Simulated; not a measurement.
How far to go with zone-centre phonons against the mesh: LiAg (Pm-3m, 2 atoms in the cell)

```
LiAg
1.0
    3.10713     0.00000     0.00000
    0.00000     3.10713     0.00000
    0.00000     0.00000     3.10713
Li Ag
1 1
Cartesian
  1.55356   1.55356   1.55356
  0.00000   0.00000   0.00000
```

Level of theory: LDA (PW92), default PAW files made with PBE (plane waves).

Base settings: basis.ecutwfc = 420 eV; kpoints.mp_grid.grid = 11 11 11; hamiltonian.xc = lda; hamiltonian.pseudopotentials = {kind: paw} (the program's default PAW files); scf.occupations.method = fermi_dirac; scf.occupations.width = 0.1 eV.

In this ladder: phonons.method = dfpt.

Frequencies are those of the unrelaxed cell, without the LO-TO term of polar crystals.

Only quantities that move along the ladder and can be compared are tabulated.

Core times come from one kind of shared machine, to one figure; runs under 30 s give none.

The starting cell comes from a database of computed structures (which also holds hypothetical and non-ambient phases and stackings), without a prior relaxation at this level. Its lattice was rescaled by up to half a per cent.

| kpoints.mp_grid.grid | highest zone-centre frequency (cm⁻¹) | core time / last (rough) |
|---|---|---|
| 3 3 3 | 311.0 | – |
| 4 4 4 | 326.0 | – |
| 5 5 5 | 324.1 | – |
| 7 7 7 | 326.0 | – |
| 8 8 8 | 327.2 | – |
| 10 10 10 | 327.5 | – |
| 13 13 13 | 326.2 | – |
| 16 16 16 | 326.1 | 0.3 |
| 19 19 19 | 326.3 | 0.4 |
| 24 24 24 | 326.3 | 1 |

Coarsest kpoints.mp_grid.grid that holds the highest zone-centre frequency within 10 cm⁻¹ of the last step, with all finer ones: 4 4 4; the step before is off by 15 cm⁻¹.

Keys are those of the program.
